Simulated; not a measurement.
MgO₂H₂ (P-3m1, No. 164) was calculated with G0W0@PBEsol (plane waves, hard PAW, contour deformation).

The cell has the measured lattice parameters. Conventional cell: a = 3.1420 Å, b = 3.1420 Å, c = 4.7660 Å, α = 90.00°, β = 90.00°, γ = 120.00°.

One run with a 9×9×4 mesh, response cutoff 100 eV and 170 empty bands, not extrapolated in mesh or basis; no spin–orbit coupling.

Highest filled and lowest empty level by k point (fractions of the reciprocal vectors of the cell (3.142 0.000 0.000) (-1.571 2.721 0.000) (0.000 0.000 4.766) Å; eV from the valence maximum of each method):

```tsv
k	PBEsol filled	PBEsol empty	QP filled	QP empty
0 0 0	0.00	4.07	0.00	6.86
0 0.111 -0.25	-0.12	5.23	…	…
0 0.222 0	-0.11	5.68	…	…
0 0.444 0	-0.27	7.75	…	…
0.111 0.111 0.25	-0.23	5.83	…	…
0.111 0.333 0	-0.42	7.49	…	…
0.111 0.444 -0.5	-0.78	8.34	…	…
0.222 0.333 0.25	-1.01	8.46	…	…
```

Task: Complete the blanks.

Result: 
- 0 0.111 -0.25, QP filled: -0.15
- 0 0.111 -0.25, QP empty: 8.15
- 0 0.222 0, QP filled: -0.13
- 0 0.222 0, QP empty: 8.66
- 0 0.444 0, QP filled: -0.33
- 0 0.444 0, QP empty: 10.89
- 0.111 0.111 0.25, QP filled: -0.28
- 0.111 0.111 0.25, QP empty: 8.84
- 0.111 0.333 0, QP filled: -0.50
- 0.111 0.333 0, QP empty: 10.64
- 0.111 0.444 -0.5, QP filled: -0.93
- 0.111 0.444 -0.5, QP empty: 11.42
- 0.222 0.333 0.25, QP filled: -1.18
- 0.222 0.333 0.25, QP empty: 11.68

Note: cell and atoms aren't relaxed at this level.

The program is a quantum-chemistry and plane-wave code.
